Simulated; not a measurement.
A self-consistent single point of CdSiP2 (I-42d, 8 atoms in the cell) with the unnamed code

Method of the run: PBE (plane waves, PAW; the unnamed code).

Input as run:

Unnamed-code input:
```yaml
crystal:
  lattice:
    - [-2.752495, 2.752495, 5.424324]
    - [2.752495, -2.752495, 5.424324]
    - [2.752495, 2.752495, -5.424324]
  atoms:
    - { symbol: Cd, position_ang: [-0.000000, 2.752495, 2.712162] }
    - { symbol: Cd, position_ang: [0.000000, 0.000000, 0.000000] }
    - { symbol: Si, position_ang: [2.752495, 0.000000, 2.712162] }
    - { symbol: Si, position_ang: [0.000000, 0.000000, 5.424324] }
    - { symbol: P, position_ang: [1.376248, 1.416984, -1.356081] }
    - { symbol: P, position_ang: [1.376247, 1.335511, 4.068243] }
    - { symbol: P, position_ang: [4.088006, 1.376248, 1.356081] }
    - { symbol: P, position_ang: [-1.335511, 1.376248, 6.780405] }
kpoints:
  mp_grid:
    grid: [5, 5, 5]
hamiltonian:
  xc: pbe
  pseudopotentials:
    kind: paw
scf:
  occupations:
    method: gaussian
    width: 0.136 eV
output:
  forces: true
  eigenvalues: true
  stress: true
```

Output (repeated stretches shortened):

```
WARN the atoms were moved onto the symmetric positions of the space group found under crystal.symmetry.tolerance 1.0e-5 (fractional …
WARN basis.ecutwfc = 420 eV, the default
WARN dft: RAYON_NUM_THREADS=1 ignored (pool sized by the plan → 1); use --threads N
Pseudopotentials: kind: paw
Pseudopotential: Cd, paw, valence charge 20
Pseudopotential: Si, paw, valence charge 4
Pseudopotential: P, paw, valence charge 5
Crystal: 8 atoms, lattice volume = 164.384 Å³
Basis set: ecut = 420 eV, 3219 PW (Γ), exchange–correlation on 90×90×90 points (8 copies of the dense FFT grid, shifted against one another)
Bands: 42, of which v1, the nominal top of the filled ones, is band 34 counted from 1 (33 counted from 0)
Symmetry: 8 space group operations
Space group: I-42d (ITA 122), of the structure as read, at distance tolerance 5.5e-5 Å
k-points: 18 of 125 (time reversal used)
Initial density: superposition of atomic densities (neutral atoms: chi_scale 0, normalization atom), corrected by the library's trained network
Initial wavefunctions: pseudopotential atomic-orbital guess
Eigensolver: davidson
Functional: x = pbe(κ = 0.804, μ = 0.2195149727645171), c = pbe(β = 0.06672455060314922)
SCF iter   1: F=—  HF=-20803.870759 eV  |F-HF|=—  |Δ(HF+E_count)|=         —  Δρ=1.01e-3  dr2=1.29e-3  ethr=1.77e-3  ⟨swp⟩=8.7  Hψ=3748  notcnv=0
all-band conjugate gradients solve this SCF's bands
preconditioner: auto → Resta (q_TF=auto, 2.355 Å⁻¹)
SCF iter   2: F=—  HF=-20803.869087 eV  |F-HF|=—  |Δ(HF+E_count)|=   1.67e-3  Δρ=6.26e-4  dr2=4.64e-4  ethr=1.90e-6  ⟨swp⟩=3.2  Hψ=1698  notcnv=0
SCF iter   3: F=—  HF=-20803.869169 eV  |F-HF|=—  |Δ(HF+E_count)|=   8.22e-5  Δρ=1.67e-4  dr2=3.98e-5  ethr=6.82e-7  ⟨swp⟩=2.0  Hψ=1182  notcnv=0
SCF iter   4: F=—  HF=-20803.869242 eV  |F-HF|=—  |Δ(HF+E_count)|=   7.30e-5  Δρ=4.94e-5  dr2=5.12e-6  ethr=5.86e-8  ⟨swp⟩=2.0  Hψ=1123  notcnv=0
SCF iter   5: F=—  HF=-20803.869243 eV  |F-HF|=—  |Δ(HF+E_count)|=   7.46e-7  Δρ=1.21e-5  dr2=2.27e-7  ethr=7.53e-9  ⟨swp⟩=2.0  Hψ=1182  notcnv=0
SCF iter   6: F=-20803.869243 eV  HF=-20803.869243 eV  |F-HF|=1.23e-8  |Δ(HF+E_count)|=   1.39e-7  Δρ=6.62e-6  dr2=6.56e-8  ethr=1.47e-10  ⟨swp⟩=10.6  Hψ=3695  notcnv=0
SCF 1 converged in 6 iterations: F = -20803.869243 eV  dr2 = 6.56e-8
SCF converged after 6 iterations
Free energy (F): -20803.869243 eV
Harris-Foulkes:  -20803.869243 eV  (|F-HF|=1.23e-8)
Internal energy: -20803.869243 eV  (E = F + TS)
E sigma→0 (E₀):  -20803.869243 eV
Fermi energy:    8.883333 eV
--- Per-component energies (eV) ---
  E_band       = -953.050398
  E_kinetic    = 1375.234427
  E_local      = -9051.248242  (includes V_loc(G=0)·N_el)
  E_nonlocal   = 249.006154
  E_hartree    = 4182.543746
  E_xc         = -713.651816
  E_vxc        = -785.092300  (∫ρ·V_xc dr)
  E_paw        = -11463.972964  (= ΣΔE_a)
  E_vpaw       = -1106.063039  (= ΣTr[D̂ρ^β])
  E_aug_tail   = 0.000051  (compensation charges beyond the density's cutoff)
  E_ewald      = -5381.780599
  E_smearing   = -0.000000  (= −TS)
  E_closure    = 0.000000  (closes the sum)
  Σ components = -20803.869243   (vs F -20803.869243, Δ=0.00e0)
--- Forces (eV/Å), atoms counted from 1 ---
  atom   1  Cd    -0.00000000    -0.00000000    -0.00000000
  atom   2  Cd    -0.00000000     0.00000000    -0.00000000
  atom   3  Si    -0.00000000     0.00000000    -0.00000000
  atom   4  Si    -0.00000000     0.00000000    -0.00000000
  atom   5  P      0.00000000     2.49559563     0.00000000
  atom   6  P     -0.00000000    -2.49559563     0.00000000
  atom   7  P     -2.49559563    -0.00000000     0.00000000
  atom   8  P      2.49559563    -0.00000000     0.00000000
  max |Σ_I F_I| component: 4.44e-16 eV/Å
--- Stress (GPa, compression-positive) ---
        5.720960      -0.000000       0.000000
        0.000000       5.720960       0.000000
        0.000000       0.000000       4.682284
  P = ⅓ Tr σ = 5.3747 GPa (53.747 kbar)
  The stress holds the Pulay correction. Without it, at fixed plane waves, as pw.x and ABINIT print it: P = 5.3393 GPa
--- Band table (eV; the first three rows and the last of 18) ---
  k-point 0: bands = ["-94.2242", "-94.2242", "-55.2927", "-55.2919", "-55.2784", "-55.2784", "-55.2780", "-55.2780", "-4.5457", "-2.5145", "-2.5145", "-2.4877", "-0.6867", "-0.5705", "-0.5171", "-0.5171", "-0.3320", "-0.2337", "-0.1690", "0.3347", [...]
  k-point 1: bands = ["-94.2242", "-94.2242", "-55.2926", "-55.2920", "-55.2783", "-55.2783", "-55.2780", "-55.2780", "-4.2995", "-2.7559", "-2.6233", "-2.5128", "-0.6478", "-0.5406", "-0.5391", "-0.5048", "-0.3001", "-0.2341", "-0.1725", "-0.0476", [...]
  k-point 2: bands = ["-94.2242", "-94.2242", "-55.2924", "-55.2922", "-55.2782", "-55.2782", "-55.2781", "-55.2781", "-3.7298", "-3.2173", "-2.7367", "-2.6161", "-0.6502", "-0.5433", "-0.5066", "-0.3013", "-0.2612", "-0.2337", "-0.2027", "-0.1381", [...]
  k-point 17: bands = ["-94.2242", "-94.2242", "-55.2924", "-55.2923", "-55.2784", "-55.2784", "-55.2780", "-55.2779", "-3.6725", "-3.6066", "-2.6435", "-2.5140", "-0.7072", "-0.6783", "-0.4842", "-0.4359", "-0.3830", "-0.2790", "-0.1915", [...]
```

The run converged in 6 iterations.

The starting cell was generated: these elements placed on a structure prototype, without a prior relaxation; it need not be a known phase or ordering of this composition. Its lattice was rescaled by a random factor within 2.5 % of one. With a pressure of about 5 GPa the cell is away from its equilibrium volume at this level. Forces in this geometry exceed 1 eV/Å. The unnamed code's pressure includes its estimate of the finite-basis (Pulay) stress.
